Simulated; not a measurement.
Band gap of antifluorite Be2C at the measured cell as the share of exact exchange is varied in the full-range PBE0 form (plane-wave PAW, no spin–orbit coupling; the standard share is 25 %).

| exact exchange (%) | gap (eV) |
|---|---|
| 15 | 2.01 |
| 30 | 2.88 |
| 40 | 3.47 |
| 50 | 4.08 |

Task: Fit a straight line to the open gaps and predict the gap at 20 % exact exchange.

Result: With x the share in % and y the gap in eV: means 33.8 and 3.110; Σ(Δx Δy) = 39.5, Σ(Δx²) = 669, so the slope is 0.0591 eV per %. At x = 20: 3.110 + 0.0591 × (20 − 33.8) = 2.29 eV. The run gives 2.29 eV.
